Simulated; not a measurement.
What tensor shear ε_xy = +0.86 % does to HfO2

Consider HfO$_{2}$ in the fluorite structure (space group Fm-3m, No. 225; a = 5.098 Å). Axes: x, y, z lie along the cube axes.

It is then changed as follows: tensor shear ε_xy = +0.86 % (engineering shear γ = 0.0172); the atoms relax in the strained cell.

Computed with PBE (PAW, no SOC). Γ-centred 11×11×11 mesh, Fermi–Dirac width 0.05 eV.

```tsv
quantity	base	changed	shift
volume per atom	11.04 Å³	11.04 Å³	0.00 Å³
space group	Fm-3m (No. 225)	Immm (No. 71)	–
energy relative to the base (free energy F)	0 meV/atom	+0.7 meV/atom	+0.7 meV/atom
pressure (mean of the normal stresses, compression positive)	0.00 GPa	0.05 GPa	+0.041 GPa
band gap	3.75 eV	3.75 eV	0.00 eV
gap character	–	direct at X	–
stress (xx, yy, zz, yz, xz, xy; compression positive)	–	(0.05, 0.05, 0.04, 0.00, 0.00, -1.11) GPa	–
```

Final structure:

```xyz
3
Lattice="0.0219 2.5488 2.5488 2.5488 0.0219 2.5488 2.5707 2.5707 0.0000" Properties=species:S:1:pos:R:3 pbc="T T T"
Hf     0.0000     0.0000     0.0000
O      1.2853     1.2853     1.2682
O      3.8560     3.8560     3.8294
```

Spin-orbit coupling, missing from the scalar runs, can matter with Hf. Stability against distortions was not tested. This is not the structure that HfO2 has at room temperature and ambient pressure. Labels are those of the standard path for the cell's own space group.
